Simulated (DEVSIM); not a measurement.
## abrupt CdTe n-p junction

System: abrupt CdTe n-p junction, at 400 K.

| layer (left to right) | material | thickness (μm) | Nd (cm⁻³) | Na (cm⁻³) | τn (s) | τp (s) |
|---|---|---|---|---|---|---|
| 1 | CdTe | 53.0 | 6.4e16 | - | 2.6e-8 | 2.6e-8 |
| 2 | CdTe | 0.430 | - | 1e16 | 2.6e-8 | 2.6e-8 |

Left contact: ohmic. Right contact: ohmic. Voltage is applied to the left contact. Recombination: SRH at mid-gap, radiative, Auger. Mobility is constant in doping.

This is a model device: material constants are rounded textbook-type values typed into the input, and sizes, dopings and lifetimes were drawn at random. Values at 300 K; Nc and Nv go as T^1.5, mobilities as T to minus their exponent, the gap by Varshni's rule with the affinity fixed.

| parameter | CdTe |
|---|---|
| gap (eV) | 1.5 |
| affinity (eV) | 4.28 |
| permittivity | 10.2 |
| Nc (cm⁻³) | 8e17 |
| Nv (cm⁻³) | 1.8e19 |
| μn (cm²/Vs) | 1000 |
| μp (cm²/Vs) | 80 |
| T exponent of μn | 1.7 |
| T exponent of μp | 1.5 |
| B (cm³/s) | 1e-10 |
| Cn (cm⁶/s) | 1e-30 |
| Cp (cm⁶/s) | 1e-30 |
| Varshni α (eV/K) | 0.00031 |
| Varshni β (K) | 108 |

Model (solved in DEVSIM): 1D drift-diffusion, Boltzmann statistics, complete ionisation; no tunnelling, impact ionisation, image-force lowering or self-heating.

| Property | Value |
|---|---|
| Potential step across the device at zero bias | 1.096 V |
| Largest field in the device at zero bias | 56000 V/cm |
| Dark forward voltage at 1 A/cm² | 0.787 V |
| Dark forward voltage at 100 A/cm² | 1.041 V |

Dark reverse current:

```
V (V)  J (A/cm²)
-----  ---------
0.40      9.1e-8
1.00      1.8e-7
2.00      2.8e-7
3.00      3.4e-7
4.00      3.8e-7
6.00      4.4e-7
8.00      4.8e-7
10.00     5.2e-7
13.00     5.7e-7
16.00     6.1e-7
20.00     6.7e-7
```

Small-signal capacitance in reverse bias (quasi-static):

```csv
V (V),C (nF/cm²)
0.4,21.1
1,18.7
2,17.5
3,16.9
4,16.4
6,15.5
8,14.8
10,14.1
13,13.3
16,12.6
20,11.8
```
